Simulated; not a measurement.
The parent structure is GaSe in the beta-GaS type structure (space group P6_3/mmc, No. 194; layered, stacked along the Cartesian z axis).

```xyz
8
Lattice="3.7536 0.0000 0.0000 -1.8768 3.2507 0.0000 0.0000 0.0000 16.1179" Properties=species:S:1:pos:R:3 pbc="T T T"
Ga     0.0000     2.1671     2.8137
Ga     1.8768     1.0836    10.8727
Ga     1.8768     1.0836    13.3042
Ga     0.0000     2.1671     5.2452
Se     0.0000     2.1671     9.7143
Se     1.8768     1.0836     1.6553
Se     1.8768     1.0836     6.4036
Se     0.0000     2.1671    14.4626
```

Cartesian axes are those of the cell as printed.

Method: Kohn–Sham DFT with the r2SCAN+rVV10 functional, run with PAW and 500 eV plane waves, no SOC.

Base values:

The hole mass is 0.12 mₑ along c, 1.8 mₑ across (at Γ) and the gap character comes out as direct at Γ. The volume per atom is 24.58 Å³.

The change: compressive biaxial strain of 2.04 % in the plane normal to [001], as in epitaxy on a mismatched substrate; the out-of-plane cell vector and the atoms relax.

**Question.** Estimate the effect on the hole mass, gap character and volume per atom.

**Answer.** The hole mass becomes 0.13 mₑ out of plane, 2.5 mₑ in plane (at Γ) (base: 0.12 mₑ along c, 1.8 mₑ across (at Γ)); the gap character goes from direct at Γ to indirect, Γ → M; the volume per atom shrinks by 0.73 Å³ (24.58 Å³ → 23.85 Å³).

Masses are band curvatures over ±0.01 Å⁻¹ around the edge. Stability against distortions was not tested.
